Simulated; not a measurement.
**The (111)B surface of zinc-blende InP (in the relaxation 3 In–In bonds formed), P-terminated, 2x2 P vacancy (bottom of the slab: 3 H on 4 bottom sites)**

Method: r2SCAN, at the PBE geometry (plane waves to 500 eV, PAW).

Model: 34-atom slab, 13.0 Å thick at the start with caps and adatoms (thin: gaps and levels are the slab's own), 3x3x1 mesh, Fermi-Dirac 0.025 eV, dipole correction, single point; on the structure that PBE left under its start's symmetry; no spin, no spin-orbit, no U. It is one candidate, not shown to be the stable structure of the face.

```json
{
 "gap_of_the_slab_on_its_k_mesh": "0.62 eV",
 "highest_filled_level_below_the_top_vacuum_level": "6.18 eV",
 "cost": "roughly 6 core-minutes"
}
```
